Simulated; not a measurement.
Start of a relaxation of (Zn,Sn)N alloy cell SnZnN2 (wurtzite start), prepared with a machine-learned potential:

```xyz
32
Lattice="6.8485 -0.0006 -0.0010 -3.4248 5.9277 0.0004 -0.0016 -0.0001 11.0432" Properties=species:S:1:pos:R:3 pbc="T T T"
Zn    -0.0586     2.0273     0.0720
Zn    -0.0205     2.0003     5.4869
Sn    -1.6569     4.9035     0.0370
Sn    -1.6724     4.9267     5.4454
Zn     3.4881     1.9456     0.1363
Sn     3.4643     1.9437     5.3524
Zn     1.6507     4.9598     0.1698
Sn     1.6600     4.9641     5.3525
Sn     1.6744     1.0401     2.6110
Sn     1.6567     1.0006     8.3834
Zn     0.0560     3.9269     2.6145
Zn     0.0335     3.9020     8.4111
Zn     5.1672     0.9595     2.5899
Sn     5.1883     0.9758     8.4076
Zn     3.3445     3.9402     2.5601
Sn     3.4061     3.9820     8.3732
N     -0.0462     1.9958     2.0810
N      0.0032     1.9697     7.5737
N     -1.7266     4.9280     2.1326
N     -1.7134     4.9418     7.5737
N      3.4458     1.9807     2.1722
N      3.4195     1.9781     7.5459
N      1.7013     4.9442     2.1998
N      1.7216     4.9392     7.5219
N      1.6834     0.9967     4.8446
N      1.7248     0.9980    10.4113
N     -0.0136     3.9063     4.8253
N      0.0214     3.9554    10.3635
N      5.1931     1.0155     4.8270
N      5.1176     0.9854    10.4067
N      3.4302     3.9584     4.8500
N      3.4118     3.9403    10.3951
```

Computed with PBE (plane waves to 420 eV, PAW). No spin–orbit coupling. Its k-point mesh 4×4×2, Fermi–Dirac width 0.01 eV.

Held fixed: nothing of the cell; free forces relaxed under 0.03 eV/Å.

Task: What does it relax into, and how much energy is released?

Result: The energy falls by 0.080 eV, and the end has space group P1.

```xyz
32
Lattice="6.8760 -0.0096 0.0097 -3.4463 5.9548 -0.0005 0.0156 0.0082 10.9889" Properties=species:S:1:pos:R:3 pbc="T T T"
Zn    -0.0578     2.0262     0.0540
Zn    -0.0019     2.0048     5.4976
Sn    -1.6432     4.8926     0.0181
Sn    -1.6676     4.9504     5.4371
Zn     3.5068     1.9488     0.1187
Sn     3.4825     1.9578     5.2876
Zn     1.6520     4.9653     0.1858
Sn     1.6942     4.9778     5.3106
Sn     1.6593     1.0529     2.5537
Sn     1.6764     1.0233     8.3541
Zn     0.0347     3.9541     2.6122
Zn     0.0376     3.9383     8.3556
Zn     5.1638     0.9660     2.5642
Sn     5.2065     0.9811     8.3839
Zn     3.3477     3.9811     2.5019
Sn     3.4102     3.9917     8.3344
N     -0.0673     2.0184     2.0770
N      0.0108     2.0013     7.5600
N     -1.7400     4.9504     2.1054
N     -1.7139     4.9797     7.5680
N      3.4520     1.9976     2.1809
N      3.4318     1.9842     7.5104
N      1.6910     4.9692     2.2203
N      1.7175     4.9604     7.5034
N      1.6960     0.9918     4.7929
N      1.7522     0.9898    10.3969
N     -0.0061     3.9205     4.8139
N      0.0694     3.9546    10.3247
N      5.2317     1.0206     4.8391
N      5.1717     0.9663    10.3993
N      3.4675     3.9777     4.8319
N      3.4438     3.9513    10.3750
```
